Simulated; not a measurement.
Consider MoTe2 in the 2H-MoS2 type structure (space group P6_3/mmc, No. 194; a = 3.497 Å, c = 13.696 Å; layered, stacked along the Cartesian z axis). Axes: x lies along a and z along c of the hexagonal cell.

(Cell as relaxed with PBE-D3(BJ).)

Levels (PAW): PBE-D3(BJ) (420 eV, no spin-orbit coupling); r2SCAN+rVV10 (500 eV, no SOC).

Each level relaxes its own structure.

```json
[
 {"base": "volume per atom", "PBE-D3(BJ)": "24.17 Å³", "r2SCAN+rVV10": "25.68 Å³"},
 {"base": "lattice parameter a", "PBE-D3(BJ)": "3.497 Å", "r2SCAN+rVV10": "3.542 Å"},
 {"base": "band gap", "PBE-D3(BJ)": "0.60 eV", "r2SCAN+rVV10": "0.87 eV"}
]
```

One thing is altered: uniaxial strain ε_xx = +3.34 %, all other strain components held at zero, atoms relaxed at fixed cell.

```tsv
quantity	PBE-D3(BJ)	r2SCAN+rVV10
shortest interatomic distance	2.715 Å	2.719 Å
shift of the gap caused by the change	-0.01 eV	-0.12 eV
stress (xx, yy, zz, yz, xz, xy; compression positive)	(-3.86, -1.05, -0.47, 0.00, 0.00, 0.00) GPa	(-3.75, -1.12, -0.34, 0.00, 0.00, 0.00) GPa
smallest direct gap	0.95 eV	0.97 eV
```

PBE-D3(BJ)'s shortest interatomic distance lies 0.004 Å below r2SCAN+rVV10's (0.1 %); PBE-D3(BJ)'s shift of the gap caused by the change lies 0.102 eV above r2SCAN+rVV10's; PBE-D3(BJ)'s smallest direct gap lies 0.015 eV below r2SCAN+rVV10's. Neither level is exact; r2SCAN+rVV10 is the comparison here, not a measurement.

Spin-orbit coupling, missing from the scalar runs, can matter with Te. Whether these cells are dynamically stable was not tested. The D3 term's C6 switches between coordination references near this geometry, which can add small steps to energies.
